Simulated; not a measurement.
**Worked sum: formation energy of Zn4Cu (P2₁/m) from the elements**

We look at the formation energy of Zn4Cu (P2₁/m) from the elements. Reaction: Cu (fcc) + 4 Zn (hcp) → Zn4Cu (P2₁/m). A negative value means that the right-hand side lies lower. The value is per atom of the solid.

Zn4Cu (P2₁/m), 20 atoms in the cell; this is a structure built by hand that this text hasn't matched to a measured one; spin state with PBE: run without spin. Conventional cell: a = 5.5143 Å, b = 4.2850 Å, c = 11.9015 Å, α = γ = 90.00°, β = 96.38°.

The program with PAW potentials; structures come from PBE relaxations, nuclei static, no net charge. The program runs with its PAW set soft_1. Other levels take these structures. The lattices are those relaxed with PBE, so at other levels the solids can be strained. Larger cells are relaxed from a start prepared with the learned potential CHGNet, on a coarser mesh till forces fall under 0.03 eV/Å, which some starts already meet. A dispersion term (D3(BJ), or D4 for r2SCAN) was computed beside these levels and is taken off wherever the name lacks it.

Total energies of the cells in eV, at zero smearing width. They compare only within one column; the weights balance every element.

```
cell           atoms  weight        r2SCAN
-------------  -----  ------  ------------
Zn4Cu (P2₁/m)     20      +1  -79737.02274
Cu (fcc)           1      −4   -6631.24374
Zn (hcp)           2      −8   -6651.33706
```

r2SCAN: (-79737.02274) − 4 × (-6631.24374) − 8 × (-6651.33706) = -1.351 eV; dividing by 20 atoms gives -0.07 eV/atom.

What follows from the r2SCAN value: A formula unit of Zn4Cu has 5 atoms, so it forms with -0.0676 × 5 = -0.338 eV, or -32.6 kJ/mol at 96.485 kJ/mol per eV.
